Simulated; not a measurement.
## Defect calculation: H interstitial started on C in 3C silicon carbide

Level of theory: PBE, PAW (plane waves to 420 eV). A 2×2×2 supercell of 64 sites was used; the energies come from a 2×2×2 shifted sampling of its zone. Site at the start: bound to C, open side. Charged cells carry a point-charge image correction with potential alignment at far atoms. Dielectric constants: PBE linear response of the host. Host gap at this level: 1.37 eV. These values are not converged in cell size to better than tenths of an eV. The semilocal functional narrows the gap, so deep levels can fall outside it. Spin–orbit coupling is left out. Each state is the lowest found from its start.

Formation energies E_f are given with the Fermi level at the valence-band maximum. Chemical conditions: C-rich (Δμ(H) = -0.32 eV, bounded by CH4 molecule; only phases computed here count, gases as isolated molecules at 0 K); Si-rich (Δμ(H) = -0.22 eV, bounded by CH4 molecule; only phases computed here count, gases as isolated molecules at 0 K). Reference phases: H: H2 molecule in a box.

The name describes the start; the neighbours show where the added atom ended.

| charge | moment (μB) | largest move off a lattice site (Å) | neighbours of the added atom at the end (Å) | image correction with alignment (eV) | E_f, C-rich (eV) | E_f, Si-rich (eV) |
|---|---|---|---|---|---|---|
| +1 | not spin-polarised | 0.13 | C 1.12, Si 1.90, Si 1.94, Si 2.10, C 2.17, C 2.21, C 2.37 | 0.24 | 1.39 | 1.29 |
| 0* | 1.0 | 0.63 | C 1.09, Si 1.71, Si 2.36, Si 2.37, Si 2.37 | – | – | – |
| −1* | not spin-polarised | 0.73 | C 1.09, Si 1.80, Si 2.37, Si 2.38, Si 2.38 | – | – | – |

* At this level the carrier isn't localised at the defect: at charge 0 electrons occupy the conduction band; at charge −1 electrons occupy the conduction band. Such a state is shallow or no state of the defect, and this cell gives it no level.

No other site or start that was run ended lower by more than 0.1 eV.

Flagged in the runs: a doubtful potential alignment.
